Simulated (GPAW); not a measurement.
Band structure of the (001) slab of RuAl (cut from a parent of space group no. 221; 6 atoms in the cell).

```
CELL_PARAMETERS angstrom
      2.99000     0.00000     0.00000
      0.00000     2.99000     0.00000
      0.00000     0.00000    21.47500
ATOMIC_POSITIONS crystal
  Al 0.49740 0.48972 0.32662
  Al 0.50099 0.48673 0.46360
  Al 0.47156 0.47903 0.60415
  Ru 0.02773 0.03209 0.39396
  Ru 0.00028 0.99873 0.53690
  Ru 0.00204 0.01370 0.67475
```

Method of the run: PBE, GPAW PAW datasets PBE (gpaw-data 1.0.1) (plane waves; GPAW).

Settings: mode = pw; ecut = 550 eV; xc = PBE; kpts = 6 6 1; mesh shift (steps) = 0 0 0; occupations.name = fermi-dirac; occupations.width = 0.1 eV; nbands = -10; convergence.density = 1e-05 e/electron; symmetry.symmorphic = false; symmetry.tolerance = 0.0005; maxiter = 120; bandpath_npoints = 40.

The starting cell has typed, rounded lattice constants, without a prior relaxation at this level. The slab is cut from that crystal, and its faces are unrelaxed. Its atoms were displaced at random. Spin polarisation is off. The two faces of this cut differ, and no dipole correction was used.

Levels in eV from the Fermi level, bands 25 to 32:
```json
[
 {"point": "M", "25": "-0.26", "26": "0.69", "27": "1.44", "28": "1.46", "29": "1.58", "30": "1.69", "31": "1.82", "32": "1.85"},
 {"point": "Γ", "25": "-0.75", "26": "-0.09", "27": "0.04", "28": "0.07", "29": "0.16", "30": "0.24", "31": "0.35", "32": "0.66"},
 {"point": "X", "25": "-1.31", "26": "-0.92", "27": "-0.70", "28": "-0.40", "29": "0.05", "30": "0.31", "31": "0.37", "32": "1.05"}
]
```

Bands cross the Fermi level along this path, so the cell is metallic at this level.
